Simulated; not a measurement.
Start of a relaxation of (Ge,Sn) alloy cell Sn3Ge5 (diamond start), prepared with a machine-learned potential:

```yaml
crystal:
  lattice:
    - [-6.08388, 6.08180, 6.09399]
    - [6.07864, -6.08324, 6.09019]
    - [6.10483, 6.10419, -6.09543]
  atoms:
    - { symbol: Sn, position: [0.00475, 0.25211, 0.72681] }
    - { symbol: Sn, position: [0.98025, 0.48565, 0.48019] }
    - { symbol: Ge, position: [0.97638, 0.72902, 0.25789] }
    - { symbol: Sn, position: [0.27114, 0.02895, 0.77273] }
    - { symbol: Ge, position: [0.00442, 0.03700, 0.03240] }
    - { symbol: Ge, position: [0.25578, 0.27065, 0.49768] }
    - { symbol: Ge, position: [0.24767, 0.49511, 0.27071] }
    - { symbol: Ge, position: [0.53541, 0.75737, 0.76005] }
    - { symbol: Sn, position: [0.27105, 0.77142, 0.02440] }
    - { symbol: Sn, position: [0.49439, 0.96879, 0.47274] }
    - { symbol: Ge, position: [0.48763, 0.25305, 0.24165] }
    - { symbol: Sn, position: [0.72825, 0.50083, 0.73286] }
    - { symbol: Ge, position: [0.52399, 0.50344, 0.00104] }
    - { symbol: Ge, position: [0.72242, 0.72999, 0.46491] }
    - { symbol: Ge, position: [0.74741, 0.98341, 0.23443] }
    - { symbol: Ge, position: [0.75118, 0.24291, 0.02774] }
    - { symbol: Sn, position: [0.27511, 0.49556, 0.02599] }
    - { symbol: Sn, position: [0.26838, 0.74461, 0.74119] }
    - { symbol: Sn, position: [0.23809, 0.00542, 0.48254] }
    - { symbol: Ge, position: [0.52698, 0.27659, 0.02771] }
    - { symbol: Ge, position: [0.25949, 0.25976, 0.25960] }
    - { symbol: Ge, position: [0.47926, 0.50219, 0.75239] }
    - { symbol: Ge, position: [0.49725, 0.72490, 0.50093] }
    - { symbol: Ge, position: [0.74846, 0.99991, 0.00762] }
    - { symbol: Ge, position: [0.54047, 0.04163, 0.25988] }
    - { symbol: Sn, position: [0.74456, 0.24700, 0.77273] }
    - { symbol: Ge, position: [0.72548, 0.49530, 0.47401] }
    - { symbol: Sn, position: [0.99336, 0.76754, 0.01807] }
    - { symbol: Ge, position: [0.74032, 0.74816, 0.24228] }
    - { symbol: Sn, position: [0.97006, 0.96442, 0.74436] }
    - { symbol: Ge, position: [0.99193, 0.22548, 0.45894] }
    - { symbol: Ge, position: [0.99868, 0.49186, 0.23354] }
```

The numbers are results of PBE (plane waves to 420 eV, PAW), not measurements. No spin–orbit coupling. Its k-point mesh 3×3×3, Fermi–Dirac width 0.01 eV.

Held fixed: nothing of the cell; free forces relaxed under 0.03 eV/Å.

Problem. What does it relax into, and how much energy is released?

Solution. The energy falls by 1.001 eV, and the end has space group P1.

```yaml
crystal:
  lattice:
    - [-6.08528, 6.07667, 6.09222]
    - [6.08343, -6.09437, 6.10803]
    - [6.11733, 6.12642, -6.10991]
  atoms:
    - { symbol: Sn, position: [0.00302, 0.24825, 0.73688] }
    - { symbol: Sn, position: [0.98506, 0.48723, 0.48368] }
    - { symbol: Ge, position: [0.98201, 0.73627, 0.24976] }
    - { symbol: Sn, position: [0.26676, 0.01922, 0.76605] }
    - { symbol: Ge, position: [0.00023, 0.02060, 0.02100] }
    - { symbol: Ge, position: [0.24814, 0.26170, 0.49454] }
    - { symbol: Ge, position: [0.24931, 0.49591, 0.26241] }
    - { symbol: Ge, position: [0.52019, 0.75176, 0.75324] }
    - { symbol: Sn, position: [0.26854, 0.76715, 0.01797] }
    - { symbol: Sn, position: [0.49818, 0.98243, 0.48511] }
    - { symbol: Ge, position: [0.49700, 0.25399, 0.24800] }
    - { symbol: Sn, position: [0.73356, 0.50171, 0.73567] }
    - { symbol: Ge, position: [0.51722, 0.50357, 0.00361] }
    - { symbol: Ge, position: [0.73102, 0.73132, 0.47915] }
    - { symbol: Ge, position: [0.75191, 0.99389, 0.24329] }
    - { symbol: Ge, position: [0.75345, 0.24950, 0.01705] }
    - { symbol: Sn, position: [0.26907, 0.50062, 0.01858] }
    - { symbol: Sn, position: [0.26476, 0.74801, 0.74636] }
    - { symbol: Sn, position: [0.23715, 0.00075, 0.48614] }
    - { symbol: Ge, position: [0.52046, 0.26955, 0.02085] }
    - { symbol: Ge, position: [0.25163, 0.25578, 0.25446] }
    - { symbol: Ge, position: [0.48630, 0.50002, 0.74917] }
    - { symbol: Ge, position: [0.49734, 0.73045, 0.49708] }
    - { symbol: Ge, position: [0.75086, 0.00177, 0.00594] }
    - { symbol: Ge, position: [0.52487, 0.02243, 0.25613] }
    - { symbol: Sn, position: [0.74564, 0.24839, 0.76159] }
    - { symbol: Ge, position: [0.73098, 0.49446, 0.48009] }
    - { symbol: Sn, position: [0.99572, 0.76433, 0.01310] }
    - { symbol: Ge, position: [0.74466, 0.74686, 0.24649] }
    - { symbol: Sn, position: [0.98182, 0.98097, 0.74920] }
    - { symbol: Ge, position: [0.99465, 0.23491, 0.47604] }
    - { symbol: Ge, position: [0.99850, 0.49621, 0.24134] }
```
